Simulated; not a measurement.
**Ti: strain tensor (xx, yy, zz, yz, xz, xy) = (−0.68, −0.51, +2.11, −0.57, −0.20, −1.15) %**

Start from Ti in the hcp (Mg type) structure (space group P6_3/mmc, No. 194; a = 2.9398 Å, c = 4.6540 Å; relaxed with 0.1 eV smearing). Axes: x lies along a and z along c of the hexagonal cell.

One thing is altered: strain tensor (xx, yy, zz, yz, xz, xy) = (−0.68, −0.51, +2.11, −0.57, −0.20, −1.15) %; the atoms relax in the strained cell.

All numbers come from plane-wave PAW DFT at the PBE level (unnamed code 420 eV), without spin-orbit coupling. k-mesh 23×23×13 (Γ-centred); smearing 0.1 eV (Fermi–Dirac).

The volume per atom rises by 0.15 Å³, from 17.42 Å³ to 17.57 Å³ and the space group changes from P6_3/mmc (No. 194) to P-1 (No. 2). The shortest interatomic distance goes up by 0.0143 Å (2.880 Å → 2.895 Å) and the energy grows by 4.8 meV/atom. The pressure (mean of the normal stresses, compression positive) goes from zero to -1.0 GPa and the band gap is still zero. The largest internal atomic displacement comes out as 0.024 Å and the stress (xx, yy, zz, yz, xz, xy; compression positive) comes out as (0.1, -0.1, -2.9, 0.4, 0.2, 0.9) GPa.

Whether these cells are dynamically stable was not tested. All final runs are without spin polarisation.
